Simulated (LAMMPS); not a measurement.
Simulation of a melt made from Cu (fcc) with 50 % of Cu sites Ni, 4000 atoms, at 1770 K and 0 GPa, brought to that temperature within a few picoseconds.

Method: classical MD, pair style eam/alloy, file CuNi.eam.alloy (LAMMPS).

```
frequency (THz)  spectral density (1/THz), total  spectral density (1/THz), Cu  spectral density (1/THz), Ni
---------------  -------------------------------  ----------------------------  ----------------------------
0.07950                                   0.0820                        0.0426                        0.0394
0.3975                                    0.0833                        0.0426                        0.0407
0.7155                                    0.0890                        0.0456                        0.0434
1.034                                     0.0966                        0.0504                        0.0462
1.352                                     0.1031                        0.0532                        0.0499
1.670                                     0.1088                        0.0555                        0.0533
1.988                                     0.1161                        0.0597                        0.0563
2.305                                     0.1225                        0.0650                        0.0575
2.623                                     0.1279                        0.0689                        0.0590
2.942                                     0.1305                        0.0699                        0.0606
3.260                                     0.1323                        0.0701                        0.0621
3.579                                     0.1340                        0.0710                        0.0629
3.897                                     0.1302                        0.0685                        0.0617
4.214                                     0.1284                        0.0669                        0.0615
4.533                                     0.1278                        0.0666                        0.0612
4.851                                     0.1250                        0.0651                        0.0599
5.168                                     0.1222                        0.0626                        0.0596
5.486                                     0.1198                        0.0618                        0.0580
5.804                                     0.1141                        0.0593                        0.0548
6.123                                     0.1094                        0.0559                        0.0535
6.441                                     0.1064                        0.0533                        0.0531
6.758                                     0.1010                        0.0497                        0.0514
7.076                                     0.0947                        0.0460                        0.0487
7.395                                     0.0861                        0.0417                        0.0444
7.713                                     0.0757                        0.0358                        0.0399
8.030                                     0.0658                        0.0300                        0.0358
8.349                                     0.0560                        0.0255                        0.0305
8.668                                     0.0461                        0.0211                        0.0250
8.986                                     0.0379                        0.0170                        0.0209
9.303                                     0.0308                        0.0137                        0.0171
9.622                                     0.0254                        0.0114                        0.0140
9.939                                     0.0211                        0.0093                        0.0118
10.26                                     0.0175                        0.0077                        0.0098
10.58                                     0.0146                        0.0065                        0.0081
10.89                                     0.0122                        0.0055                        0.0067
11.21                                     0.0101                        0.0044                        0.0056
11.53                                     0.0084                        0.0037                        0.0046
11.85                                     0.0072                        0.0032                        0.0040
12.17                                     0.0063                        0.0028                        0.0035
12.48                                     0.0053                        0.0023                        0.0030
12.80                                     0.0045                        0.0020                        0.0025
13.12                                     0.0039                        0.0017                        0.0022
13.44                                     0.0033                        0.0015                        0.0019
13.76                                     0.0029                        0.0012                        0.0016
14.07                                     0.0025                        0.0011                        0.0014
14.39                                     0.0021                        0.0009                        0.0012
14.71                                     0.0019                        0.0008                        0.0011
15.03                                     0.0016                        0.0007                        0.0009
15.35                                     0.0014                        0.0006                        0.0008
15.66                                     0.0012                        0.0005                        0.0007
```

The data show:
- state found: liquid
- mean frequency of the velocity spectrum: 4.7 THz

Caution: a run this short can hold a crystal over, or a liquid under, the potential's melting point.
